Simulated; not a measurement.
**Refining one setting for a (111) slab of TiSe (cut from a parent of space group no. 129; 16 atoms in the cell)**

```
TiSe
1.0
    5.90909     0.00000     0.00000
    2.95455     6.67403     0.00000
    0.00000     0.00000    21.32840
Ti Se
8 8
Cartesian
  4.43182   6.10059   6.69029
  7.38636   6.10059   6.69029
  7.38637   4.79263   9.33960
  4.43182   4.79263   9.33960
  4.43182   3.48468  11.98880
  7.38637   3.48468  11.98880
  1.47727   2.17671  14.63811
  4.43182   2.17671  14.63811
  5.90909   1.36539   6.00000
  2.95454   4.16176   7.38061
  2.95455   0.05744   8.64931
  5.90909   2.85380  10.02989
  2.95455   5.42350  11.29859
  2.95455   1.54584  12.67909
  5.90909   4.11554  13.94779
  5.90909   0.23788  15.32840
```

Method of the run: LDA (PW92), default PAW files made with PBE (plane waves).

The starting cell comes from a database of computed structures (which also holds hypothetical and non-ambient phases and stackings), without a prior relaxation at this level. The slab is cut from that crystal, and its faces are unrelaxed. Spin polarisation is off, so a magnetic state, if there is one, cannot be reached. In the base run, forces exceed 1 eV/Å.

Held fixed: kpoints.mp_grid.grid = 5 5 1; hamiltonian.xc = lda; hamiltonian.pseudopotentials = {kind: paw} (the program's default PAW files); scf.occupations.method = gaussian; scf.occupations.width = 0.272 eV.

ΔF is the free energy per atom less that of the last row (840 eV).

```json
[
 {"basis.ecutwfc": "170 eV", "ΔF (meV/atom)": "10790.5", "largest force (eV/Å)": "2.397", "plane waves": "4241", "iterations": "11"},
 {"basis.ecutwfc": "210 eV", "ΔF (meV/atom)": "3021.3", "largest force (eV/Å)": "1.885", "plane waves": "5783", "iterations": "10"},
 {"basis.ecutwfc": "250 eV", "ΔF (meV/atom)": "743.0", "largest force (eV/Å)": "1.962", "plane waves": "7569", "iterations": "10"},
 {"basis.ecutwfc": "295 eV", "ΔF (meV/atom)": "121.1", "largest force (eV/Å)": "1.903", "plane waves": "9689", "iterations": "9"},
 {"basis.ecutwfc": "335 eV", "ΔF (meV/atom)": "18.7", "largest force (eV/Å)": "1.894", "plane waves": "11673", "iterations": "9"},
 {"basis.ecutwfc": "380 eV", "ΔF (meV/atom)": "2.7", "largest force (eV/Å)": "1.898", "plane waves": "14183", "iterations": "9"},
 {"basis.ecutwfc": "420 eV", "ΔF (meV/atom)": "1.13", "largest force (eV/Å)": "1.898", "plane waves": "16449", "iterations": "9"},
 {"basis.ecutwfc": "485 eV", "ΔF (meV/atom)": "0.56", "largest force (eV/Å)": "1.898", "plane waves": "20333", "iterations": "9"},
 {"basis.ecutwfc": "545 eV", "ΔF (meV/atom)": "0.36", "largest force (eV/Å)": "1.899", "plane waves": "24235", "iterations": "9"},
 {"basis.ecutwfc": "630 eV", "ΔF (meV/atom)": "0.18", "largest force (eV/Å)": "1.899", "plane waves": "30149", "iterations": "9"},
 {"basis.ecutwfc": "735 eV", "ΔF (meV/atom)": "0.05", "largest force (eV/Å)": "1.899", "plane waves": "37971", "iterations": "10"},
 {"basis.ecutwfc": "840 eV", "ΔF (meV/atom)": "0.00", "largest force (eV/Å)": "1.899", "plane waves": "46471", "iterations": "10"}
]
```

Largest force within 0.01 eV/Å of the last row: from basis.ecutwfc = 295 eV on; the one before it is off by 0.063 eV/Å. The value it settles on is 1.899 eV/Å at this level of theory and with the other settings as held.

Keys are those of the program.
